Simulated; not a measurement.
The parent structure is MgS in the rock salt structure (space group Fm-3m, No. 225; a = 5.2297 Å). Axes: x, y, z lie along the cube axes.

Method: PBE, no SOC.

Before the change:

The band gap is 2.76 eV and the smallest direct gap comes out as 3.60 eV.

Perturbation: tensor shear ε_xz = +2.51 % (engineering shear γ = 0.0502), atoms relaxed at fixed cell.

Question: What does the calculation give for the band gap and smallest direct gap after the change?

Answer: The band gap decreases by 0.324 eV, from 2.76 eV to 2.43 eV; the smallest direct gap falls by 0.27 eV, from 3.60 eV to 3.33 eV.

The cells carry an imposed strain or load. Whether these cells are dynamically stable was not tested.
